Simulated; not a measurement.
SiO₂ under load (space group P4_2/mnm), PBEsol, rigid bands. Condition of this run: uniaxial stress zz = -3 GPa (compression positive) (the target of the relaxation). Band gap 5.29 eV, N_c = 7.54e18 cm⁻³ and N_v = 3.31e19 cm⁻³ at 300 K, conductivity masses along z (a = (4.19, 0.00, 0.00) Å; b = (0.00, 4.19, 0.00) Å; c = (0.00, 0.00, 2.69) Å) of 0.377 mₑ (electrons) and 1.79 mₑ (holes). Take k_BT = 0.02585 eV.

Task: What thermal injection velocity √(2k_BT/πm) limits a ballistic channel along the direction named?

Result: 8.76e6 cm/s for electrons and 4.02e6 cm/s for holes, a ratio of √(m_h/m_e) = 2.18, for dilute carriers.

Task: A film of it is 8 nm thick, with its normal along the direction named. Estimate the confinement energies in an infinite well.

Result: ħ²π²/(2m t²) = 0.376 eV·nm²/(m/mₑ × t²) gives 15.6 meV for electrons and 3.28 meV for holes, so the gap would widen to about 5.31 eV. Finite barriers and nonparabolic bands lower this, and with several valleys or bands the heaviest mass along the normal sets the lowest level, not this average.

Task: Find the intrinsic carrier density and the intrinsic Fermi level.

Result: n_i = √(N_c N_v) exp(−E_g/2k_BT) = 1.58e19 × exp(−102.31) = 5.8e-26 cm⁻³. The level lies (k_BT/2) ln(N_v/N_c) = 19 meV from mid-gap (positive towards the conduction band). Each 0.1 eV added to the gap lowers n_i by a factor of 6.9.

Rigid bands with the computed gap; masses take one relaxation time for all states. Spin-orbit coupling is left out; where it splits the top of the valence band, N_v and the p-type Seebeck coefficient come out somewhat high without it.
